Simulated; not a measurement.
Model: beta-cristobalite SiO2(111) with single silanols, 2x2 cell, lowest Si atoms H-capped and held; cell 10.3 x 10.3 Å at 60°; in-plane lattice constant set by hand; about 7 Å thick over the host's atoms, 24 atoms held. Method: PBE-D3(BJ) (plane waves to 420 eV, PAW). Sampling: 1x1x1 k points. The slab states were run without spin polarisation. A thicker slab, a larger cell or a denser mesh can move such energies by a tenth of an eV or more. Each barrier is the saddle point's height over the relaxed start (climbing-image NEB, finished by a saddle search where needed); no vibrational corrections are included. A partial Hessian shows a single imaginary mode at the top, within the atoms moved. The ends were relaxed from one prepared geometry each.

Step: TMG exchanges a ligand with a surface O-H group and alkane forms.

Start:

| atom | x (Å) | y (Å) | z (Å) |
|---|---|---|---|
| Si(12) | 7.437 | 4.544 | 7.641 |
| O(29) | 5.948 | 5.153 | 7.452 |
| O(36) | 7.628 | 3.158 | 6.821 |
| O(41) | 8.563 | 5.630 | 7.222 |
| O(50) | 7.561 | 4.278 | 9.283 |
| H(51) | 6.698 | 4.289 | 9.730 |
| Ga(a0) | 8.928 | 4.035 | 11.126 |
| C(a1) | 9.622 | 2.242 | 10.616 |
| H(a2) | 10.342 | 2.334 | 9.792 |
| H(a3) | 10.124 | 1.770 | 11.474 |
| H(a4) | 8.764 | 1.625 | 10.314 |
| C(a5) | 7.335 | 4.137 | 12.307 |
| H(a6) | 6.615 | 3.331 | 12.106 |
| H(a7) | 7.648 | 4.032 | 13.356 |
| H(a8) | 6.819 | 5.104 | 12.223 |
| C(a9) | 10.139 | 5.598 | 10.943 |
| H(a10) | 11.064 | 5.420 | 11.515 |
| H(a11) | 10.412 | 5.769 | 9.894 |
| H(a12) | 9.701 | 6.524 | 11.340 |

End:

```
atom     x (Å)  y (Å)   z (Å)
------  ------  -----  ------
Si(12)   7.409  4.545   7.647
O(29)    5.896  5.163   7.506
O(36)    7.526  3.199   6.709
O(41)    8.449  5.691   7.093
O(50)    7.704  4.192   9.183
H(51)    6.380  3.594  11.405
Ga(a0)   9.101  4.279  10.369
C(a1)    9.826  2.490  10.687
H(a2)   10.611  2.310   9.939
H(a3)   10.266  2.389  11.685
H(a4)    8.997  1.780  10.563
C(a5)    6.568  3.702  12.479
H(a6)    5.689  3.364  13.039
H(a7)    7.429  3.088  12.771
H(a8)    6.764  4.754  12.716
C(a9)    9.416  6.056  11.108
H(a10)   9.741  5.995  12.154
H(a11)  10.203  6.560  10.532
H(a12)   8.490  6.643  11.049
```

Question: Give the geometry at the top of the path.

Answer: 
| atom | x (Å) | y (Å) | z (Å) |
|---|---|---|---|
| Si(12) | 7.40 | 4.54 | 7.64 |
| O(29) | 5.91 | 5.18 | 7.49 |
| O(36) | 7.51 | 3.17 | 6.76 |
| O(41) | 8.49 | 5.64 | 7.12 |
| O(50) | 7.67 | 4.21 | 9.21 |
| H(51) | 7.07 | 4.15 | 10.23 |
| Ga(a0) | 8.86 | 4.12 | 10.89 |
| C(a1) | 9.62 | 2.31 | 10.85 |
| H(a2) | 10.45 | 2.31 | 10.13 |
| H(a3) | 10.01 | 2.00 | 11.83 |
| H(a4) | 8.83 | 1.62 | 10.53 |
| C(a5) | 6.81 | 4.06 | 11.66 |
| H(a6) | 6.05 | 3.28 | 11.47 |
| H(a7) | 7.26 | 3.77 | 12.63 |
| H(a8) | 6.31 | 5.02 | 11.84 |
| C(a9) | 9.67 | 5.87 | 11.22 |
| H(a10) | 10.35 | 5.84 | 12.09 |
| H(a11) | 10.26 | 6.18 | 10.34 |
| H(a12) | 8.91 | 6.63 | 11.41 |
It lies 0.68 eV over the start.

Here TMG is trimethylgallium. The cristobalite slab is an idealised model of a hydroxylated silica surface, not a relaxed bulk phase.
